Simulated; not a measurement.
This input is the reference run, Mg₂Si (space group Fm-3m, No. 225), computed with an electronic-structure code, PBE, PAW, cutoff 420 eV, without spin-orbit coupling, earlier PAW set:

Input:
```yaml
crystal:
  lattice:
    - [0, 3.1822124228, 3.1822124228]
    - [3.1822124228, 0, 3.1822124228]
    - [3.1822124228, 3.1822124228, 0]
  atoms:
    - { symbol: Si, position: [0, 0, 0] }
    - { symbol: Mg, position: [0.25, 0.25, 0.25] }
    - { symbol: Mg, position: [0.75, 0.75, 0.75] }
basis: { ecutwfc: 420, ecutrho_ratio: 4, xc_grid: 2, fft_grid_basis: typed }
kpoints: { mp_grid: { grid: [9, 9, 9] } }
hamiltonian:
  xc: pbe
  dispersion: none
  pseudopotentials: { paw: { folder: ./paw }, kind: paw }
scf: { occupations: { method: fermi_dirac, width: 0.05 }, convergence: { dr2_threshold: 0.0000000003 } }
output: { forces: true, stress: true }
checkpoint: { write: state.ck, write_every: 1000 }
```

Write the input for this change: uniaxial strain ε_xx = +2.38 %, all other strain components held at zero, atoms relaxed at fixed cell.


Input:
```yaml
crystal:
  lattice:
    - [0, 3.1822124228, 3.1822124228]
    - [3.2579490785, 0, 3.1822124228]
    - [3.2579490785, 3.1822124228, 0]
  atoms:
    - { symbol: Si, position: [0, 0, 0] }
    - { symbol: Mg, position: [0.25, 0.25, 0.25] }
    - { symbol: Mg, position: [0.75, 0.75, 0.75] }
basis: { ecutwfc: 420, ecutrho_ratio: 4, xc_grid: 2, fft_grid_basis: typed }
kpoints: { mp_grid: { grid: [9, 9, 9] } }
hamiltonian:
  xc: pbe
  dispersion: none
  pseudopotentials: { paw: { folder: ./paw }, kind: paw }
scf: { occupations: { method: fermi_dirac, width: 0.05 }, convergence: { dr2_threshold: 0.0000000003 } }
relax: { f_tol: 0.005, max_steps: 50 }
output: { forces: true, stress: true }
checkpoint: { write: state.ck, write_every: 1000 }
```
This is the input that was run.

Whether these cells are dynamically stable was not tested.
